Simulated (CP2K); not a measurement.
Input and output of a relaxation of the atoms for NaF (rock salt, 2 atoms in the cell; the displaced start has the lower symmetry I4mm) (CP2K).

Method: PBE, GPW, DZVP-MOLOPT-SR-GTH basis, GTH-PBE potentials (GTH_POTENTIALS) (CP2K).

The change in words: one atom moved by 0.15 angstrom; EXTRAPOLATION: default → USE_GUESS; MAX_FORCE: default → 0.0039; RMS_FORCE: default → 0.0026. Reference geometry:
```xyz
2
Lattice="3.2837 0.0000 0.0000 1.6419 2.8438 0.0000 1.6419 0.9479 2.6812" Properties=species:S:1:pos:R:3 pbc="T T T"
Na     0.0000     0.0000     0.0000
F      3.2837     1.8959     1.3406
```

Reference input (self-consistent single point, DFT PBE, GPW, DZVP-MOLOPT-SR-GTH basis, GTH-PBE potentials (GTH_POTENTIALS)): CUTOFF = 950 Ry; REL_CUTOFF = 50 Ry; SMEAR/METHOD = FERMI_DIRAC; ELECTRONIC_TEMPERATURE = 116.05 K; KPOINTS/SCHEME = MONKHORST-PACK 4 4 4; GAMMA_CENTERED = T; XC_FUNCTIONAL = PBE; Na/BASIS_SET = DZVP-MOLOPT-SR-GTH-q9; Na/POTENTIAL = GTH-PBE-q9; F/BASIS_SET = DZVP-MOLOPT-SR-GTH-q7; F/POTENTIAL = GTH-PBE-q7; METHOD = GPW. This run's input differs from it in these lines:

```diff
@@ -2,3 +2,3 @@
   PROJECT calc
-  RUN_TYPE ENERGY_FORCE
+  RUN_TYPE GEO_OPT
   PRINT_LEVEL LOW
@@ -14,2 +14,3 @@
       EPS_DEFAULT 1E-11
+      EXTRAPOLATION USE_GUESS
     &END QS
@@ -68,3 +69,3 @@
     &COORD
-      Na       0.00000000     0.00000000     0.00000000
+      Na       0.10606763     0.06123817    -0.08660386
       F        3.28372600     1.89586000     1.34057550
@@ -87,2 +88,18 @@
 &END FORCE_EVAL
+&MOTION
+  &GEO_OPT
+    OPTIMIZER BFGS
+    MAX_ITER 60
+    MAX_FORCE 0.0039
+    RMS_FORCE 0.0026
+  &END GEO_OPT
+  &PRINT
+    &CELL ON
+    &END CELL
+    &RESTART OFF
+    &END RESTART
+    &RESTART_HISTORY OFF
+    &END RESTART_HISTORY
+  &END PRINT
+&END MOTION
```

Output (repeated stretches shortened):

```
 SCF WAVEFUNCTION OPTIMIZATION

  Step     Update method      Time    Convergence         Total energy    Change
     1 NoMix/Diag. 0.20E+00      -     1.97572590       -72.1919996107 -7.22E+01
     2 Broy./Diag. 0.20E+00      -     0.05403965       -70.1634714551  2.03E+00
     3 Broy./Diag. 0.20E+00      -     0.06003216       -71.4008148265 -1.24E+00
     4 Broy./Diag. 0.20E+00      -     0.01802395       -72.1420322358 -7.41E-01
     5 Broy./Diag. 0.20E+00      -     0.01211501       -72.0564056549  8.56E-02
     6 Broy./Diag. 0.20E+00      -     0.00271742       -72.2027647424 -1.46E-01
   [... 4 lines left out ...]
    11 Broy./Diag. 0.20E+00      -     0.00000520       -72.1824213463  6.62E-05
    12 Broy./Diag. 0.20E+00      -     0.00000076       -72.1824291735 -7.83E-06
    13 Broy./Diag. 0.20E+00      -     0.00000048       -72.1824259339  3.24E-06
    14 Broy./Diag. 0.20E+00      -     0.00000001       -72.1824272542 -1.32E-06
  *** SCF run converged in    14 steps ***

  Overlap energy of the core charge distribution:               0.00000000000000
  Self energy of the core charge distribution:               -191.25508902060804
  Core Hamiltonian energy:                                     52.66304924767240
  Hartree energy:                                              78.38076231566986
  Exchange-correlation energy:                                -11.97114979697512
  Electronic entropic energy:                                  -0.00000000000000
  Fermi energy:                                                 0.10842195020097

  Total energy:                                               -72.18242725424091
  Total energy (extrapolated to T->0):                        -72.18242725424091

   [... lines left out ...]
  Fermi energy:                                                 0.10608621885190
  Total energy:                                               -72.18283533822736
  Fermi energy:                                                 0.10426712683708
  Total energy:                                               -72.18353129447681
 ***                    GEOMETRY OPTIMIZATION COMPLETED                      ***
   [... lines left out ...]
  Electronic entropic energy:                                  -0.00000000000000
  Fermi energy:                                                 0.10426712683708

  Total energy:                                               -72.18353129447681
  Total energy (extrapolated to T->0):                        -72.18353129447681

 ENERGY| Total FORCE_EVAL ( QS ) energy [hartree]            -72.183531294476808
```

The run converged. 

Summary of the result:
- Free energy E − TS: -1964.2140 eV
- Top of the valence band (on the code's own zero): 0.17 eV
- Gap on the k-point mesh: 6.39 eV
- Pressure: 1.67 GPa
- Largest force (vector length): 0.003 eV/Å
- Relaxation steps: 12

The starting cell has typed, rounded lattice constants, without a prior relaxation at this level. Its lattice was rescaled by up to half a per cent. For this run, on top of that: one atom moved by 0.15 angstrom. Values carry the incompleteness of an atom-centred basis.

Cost on one core of a shared machine: roughly 5 min.
